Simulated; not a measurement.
Start of a relaxation of GaN-ML on TaS2 (TaS2 trigonal-prismatic (1H); facing Ga atop S, held by symmetry; GaN-ML a predicted or substrate-bound sheet, here free; layers strained to one cell):

```xyz
5
Lattice="3.3128 0.0000 0.0000 -1.6564 2.8690 0.0000 0.0000 0.0000 24.4900" Properties=species:S:1:pos:R:3 pbc="T T T"
S      1.6564     0.9563     9.0000
Ta     0.0000     1.9127    10.5700
S      1.6564     0.9563    12.1400
Ga     1.6564     0.9563    15.4900
N      0.0000     0.0000    15.4900
```

The numbers are results of PBE+D3(BJ) (plane waves to 420 eV, PAW), not measurements. Spin–orbit coupling is left out; the runs are not spin-polarised. Its k-point mesh 15×15×1, Fermi–Dirac width 0.05 eV. A dipole correction is on.

Held fixed: the whole cell; free forces relaxed under 0.012 eV/Å.

**Question.** What does it relax into, and how much energy is released?

**Answer.** The energy falls by 0.074 eV, and the end has space group P3m1, which the start had and the run cannot lower; the largest move of an atom within the cell is 0.367 Å (Ga4).

```xyz
5
Lattice="3.3128 0.0000 0.0000 -1.6564 2.8690 0.0000 0.0000 0.0000 24.4900" Properties=species:S:1:pos:R:3 pbc="T T T"
S      1.6564     0.9563     9.2182
Ta     0.0000     1.9127    10.7823
S      1.6564     0.9563    12.3418
Ga     1.6564     0.9563    15.1234
N      0.0000     0.0000    15.2243
```
